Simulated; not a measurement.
Data:

```
ZnS
1.0
    3.84514     0.00000     0.00000
   -1.92257     3.19446     0.00000
    0.00000     0.00000     6.30573
Zn S
2 2
Direct
  0.66655   0.33310   0.99774
  0.33345   0.66690   0.49774
  0.67281   0.34561   0.62746
  0.32719   0.65439   0.12746
```

No spin polarisation.

Calculations: plane-wave PAW DFT at the PBE level (unnamed code 420 eV), without spin-orbit coupling, earlier PAW set. Γ-centred 10×10×5 mesh, Fermi–Dirac width 0.05 eV.

Question: Predict the stress, valence-band top at Γ and band gap.

Answer: 
* **Stress (xx, yy, zz, yz, xz, xy; compression positive)**: (2.44, 4.97, 1.75, 0.00, 0.00, 0.00) GPa
* **Valence-band top at Γ (three highest levels, from the VBM)**: 0.00, -0.17, -0.28 eV
* **Band gap**: 2.09 eV

The cells carry an imposed strain or load. Stability against distortions was not tested. The cell was made from ZnS in the wurtzite structure (space group P6_3mc, No. 186) by this change: uniaxial strain ε_yy = −4.07 %.
